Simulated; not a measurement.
Band offset of CaSe/SrS (001) on CaSe by the potential line-up, from a (001) superlattice of 6 layers of CaSe and 6 of SrS (both in the rock salt type), in-plane lattice that of CaSe; the cell holds Ca6Se6Sr6S6. Offsets are the edge of SrS less that of CaSe.

These are PBE (plane waves to 420 eV, PAW) values and carry that method's errors. Scalar-relativistic, without spin–orbit coupling; PBE gaps are too small against experiment. Its k-point mesh 6×6×1, Fermi–Dirac width 0.01 eV.

| quantity (eV) | CaSe | SrS |
|---|---|---|
| valence edge over the bulk's mean potential (PBE) | 2.120 | 3.699 |
| conduction edge over the same (PBE) | 4.202 | 6.143 |

In the superlattice the mean electrostatic potential energy in SrS lies -2.232 eV against that in CaSe (PBE).

Q: Work out the offsets and the type of alignment.

A: Valence: 3.699 − (2.120) + (-2.232) = -0.653 eV. Conduction: 6.143 − (4.202) + (-2.232) = -0.291 eV. The junction is type II (staggered).
